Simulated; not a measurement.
Worked example: relaxation of cell and atoms of TaN (P6/mmm, 6 atoms in the cell).

Level of theory: PBEsol, PAW files made with PBE (plane waves).

```
CELL_PARAMETERS angstrom
      5.27683     0.00000     0.00000
     -2.63842     4.56987     0.00000
      0.00000     0.00000     2.93891
ATOMIC_POSITIONS crystal
  Ta 0.00000 0.00000 0.00000
  Ta 0.66667 0.33333 0.50000
  Ta 0.33333 0.66667 0.50000
  N  0.00000 0.50000 0.00000
  N  0.50000 0.00000 0.00000
  N  0.50000 0.50000 0.00000
```

Reference input (self-consistent single point, DFT, PBEsol, plane waves, PAW files made with PBE): basis.ecutwfc = 420 eV; kpoints.mp_grid.grid = 6 6 9; hamiltonian.xc = pbesol; hamiltonian.pseudopotentials = {kind: paw} (an earlier, softer set of the program's PAW files); scf.occupations.method = gaussian; scf.occupations.width = 0.1 eV. This run's input differs from it in these lines:

```diff
@@ -21,2 +21,4 @@
   occupations: { method: gaussian, width: 0.1 }
+relax:
+  cell: {}
 output:
```

Output, abridged:

```
   [... SCF lines of the steps left out ...]
relax step   1: F+E_penalty+E_count = -30562.91677600 eV  Δ(F+E_penalty+E_count) = +0.000e0 eV  max|allowed force component| = 1.110e-16 eV/Å  Δτ_max = 0.0000 Å  P = -11.740 GPa  Ω = 70.870 Å³  (8 SCF iters, dr2 threshold 1.00e-7 eV, accepted)
relax step   2: F+E_penalty+E_count = -30562.98481307 eV  Δ(F+E_penalty+E_count) = -6.804e-2 eV  max|allowed force component| = 3.701e-17 eV/Å  Δτ_max = 0.0000 Å  P = +6.994 GPa  Ω = 66.341 Å³  energy of the carried Pulay correction = +7.697e-3 eV  [...]
   [... lines left out ...]
relax step   7: F+E_penalty+E_count = -30563.02508120 eV  Δ(F+E_penalty+E_count) = -4.810e-5 eV  max|allowed force component| = 1.110e-16 eV/Å  Δτ_max = 0.0000 Å  P = -0.000 GPa  Ω = 67.976 Å³  energy of the carried Pulay correction = +4.025e-5 eV  [...]
relax step   8: F+E_penalty+E_count = -30563.02506759 eV  Δ(F+E_penalty+E_count) = +1.361e-5 eV  max|allowed force component| = 5.551e-17 eV/Å  Δτ_max = 0.0000 Å  P = -0.000 GPa  Ω = 67.976 Å³  stress off target by 4.73e-4 GPa  SCF on the basis [...]
basis re-selected at this cell: Δ(F+E_penalty+E_count) = +1.361e-5 eV, ΔP = -0.000 GPa vs the last step
the relaxation is at rest under the 24 symmetry operations that the run kept from its start: a minimum is not shown …
Stability not checked: this state was not tested for a lower state beside it, because too few of the mixer's solves of this state at the end of the SCF gave a …
Free energy (F): -30563.025068 eV
Internal energy: -30563.022035 eV  (E = F + TS)
   [... lines left out ...]
Fermi energy:    19.142782 eV
  cell:  # Å, volume = 67.9760 Å³
   [... lines left out ...]
    - { symbol: Ta, position: [0.6666666666666667, 0.33333333333333337, 0.5000000000000001] }
    - { symbol: Ta, position: [0.33333333333333337, 0.6666666666666667, 0.5000000000000001] }
    - { symbol: N, position: [-5.551115123125783e-17, 0.5, -2.345460231093046e-34] }
    - { symbol: N, position: [0.5000000000000001, 3.1915346660214085e-34, 2.054277583031017e-35] }
    - { symbol: N, position: [0.5, 0.5, -3.72244484152557e-35] }
```

The run converged. 

Summary of the result:
- Free energy E − TS (on the zero of these files): -30563.0251 eV
- Fermi level (on the code's own zero): 19.14 eV
- Pressure: 0.00 GPa
- Final cell: a = b = 5.191 Å, c = 2.913 Å, α = β = 90.00°, γ = 120.00°
- Final volume per atom: 11.33 Å³
- Relaxation steps: 8

The starting cell comes from a database of computed structures (which also holds hypothetical and non-ambient phases and stackings), without a prior relaxation at this level. Its lattice was rescaled by a random factor within 2.5 % of one. Spin polarisation is off. The relaxation keeps the symmetry of its start, so its end need not be a minimum. The program's pressure includes its estimate of the finite-basis (Pulay) stress.

Cost on one core of a shared machine: roughly 40 s.

Keys are those of the program.
